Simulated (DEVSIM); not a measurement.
Structure: Ru/ZrO2/SiO2/p-Si capacitor, at 300 K.

```csv
layer (left to right),material,thickness (nm),Na (cm⁻³)
1,ZrO2,4.20,-
2,SiO2,1.00,-
3,Si,490,1.4e18
```

Metal gate on the left, work function 4.7 eV. Fixed charge at the semiconductor interface 2.4e11 cm⁻² (in units of +e); no interface traps.

Constants are typed, rounded textbook-type inputs, not results; the design itself was drawn at random and stands for no fabricated device. Values at 300 K.

```tsv
parameter	ZrO2	SiO2	Si
gap (eV)	5.7	9	1.124
affinity (eV)	2.6	0.9	4.05
permittivity	25	3.9	11.7
Nc (cm⁻³)	-	-	2.86e19
Nv (cm⁻³)	-	-	3.1e19
```

DEVSIM, 1D Poisson equation in equilibrium, Boltzmann statistics, complete ionisation; no quantum confinement or tunnelling. Metal contacts follow the ideal Schottky-Mott rule: no Fermi-level pinning, no interface dipoles.

The substrate doping was swept, all else fixed.

| substrate doping (cm^-3) | minimum of the low-frequency capacitance (μF/cm²) | threshold voltage (band bending 2φF) (V) | flat-band voltage (V) |
|---|---|---|---|
| 7e16 | 0.0909 | 0.54 | -0.33 |
| 1.4e17 | 0.123 | 0.59 | -0.35 |
| 2.8e17 | 0.166 | 0.65 | -0.37 |
| 7e17 | 0.244 | 0.76 | -0.39 |
| 1.4e18 | 0.324 | 0.87 | -0.41 |
| 2.8e18 | 0.420 | 1.03 | -0.43 |

From the first row to the last the minimum of the low-frequency capacitance goes from 0.0909 to 0.420. From the first row to the last the threshold voltage (band bending 2φF) goes from 0.54 to 1.03.
